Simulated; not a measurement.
Terminations of the (100) surface of rock-salt TaC, measured from the surface 'clean 1x1'. Atoms come from or go to: Ag: fcc Ag, C: graphite, Cu: fcc Cu, Hf: hcp Hf, Mo: bcc Mo, N: ½ N2(g), Nb: bcc Nb, Ni: fcc Ni, ferromagnetic, Pt: fcc Pt, Sc: hcp Sc, Ta: bcc Ta, Ti: hcp Ti. ΔE is the energy of forming the row's surface from that one (negative: more stable at these reservoirs); the vacuum level's shift is aligned on the shared bottom. No zero-point or thermal terms. These are constructed structures in small cells; real faces may alloy, dewet or reconstruct in larger ones, and not all known structures of the face are among them. Slabs of about 14 Å with all that they carry, Fermi-Dirac smearing of 0.1 eV. Bottom of the slabs: a bare face, its two planes held. Relaxed from the named starts with such symmetry as they have, on meshes of like density; energies extrapolated to zero smearing; no spin-orbit coupling, no U. Spin-polarised runs, if any, are marked in brackets, and their order is one that fits the cell; the others ran without spin. A dash marks a value that is undefined for that row (no clear gap, or no work function of a gapped slab) or was not read reliably on its mesh.

These are PBE (plane waves to 420 eV, PAW) values and carry that method's errors.

| surface | atoms added per 1x1 | ΔE per 1x1 (eV) | shift of the vacuum level (eV) | work function (eV) |
|---|---|---|---|---|
| a layer of Mo, one atom over each C | +1 Mo | 1.44 | 0.10 | 3.79 |
| Hf on half the Ta sites of the top plane, c(2x2) | +0.5 Hf, -0.5 Ta | -0.36 | -0.34 | 3.37 |
| Sc on all Ta sites of the top plane | +1 Sc, -1 Ta | [?] | -0.59 | 3.11 |
| a layer of Pt, one atom over each Ta | +1 Pt | [?] | 1.07 | 4.80 |
| a layer of Ti, one atom over each Ta | +1 Ti | [?] | 0.07 | 3.80 |
| a layer of Ag, one atom over each C | +1 Ag | 0.41 | 0.87 | 4.59 |
| a layer of Ni, one atom over each C [spin start, no net moment] | +1 Ni | 0.67 | 0.47 | 4.19 |
| a layer of Cu, one atom over each C | +1 Cu | 0.68 | 0.76 | 4.49 |
| a layer of Mo, one atom over each Ta | +1 Mo | 4.21 | 0.87 | 4.60 |
| Nb on half the Ta sites of the top plane, c(2x2) | +0.5 Nb, -0.5 Ta | 0.06 | -0.03 | 3.66 |
| Mo on all Ta sites of the second plane | +1 Mo, -1 Ta | 1.39 | 0.30 | 4.00 |
| N on all C sites of the top plane | -1 C, +1 N | [?] | -0.45 | 3.23 |

Problem. Complete the blanks.

Solution. 
- Sc on all Ta sites of the top plane, ΔE per 1x1 (eV): -0.13
- a layer of Pt, one atom over each Ta, ΔE per 1x1 (eV): 1.11
- a layer of Ti, one atom over each Ta, ΔE per 1x1 (eV): 2.52
- N on all C sites of the top plane, ΔE per 1x1 (eV): -0.93
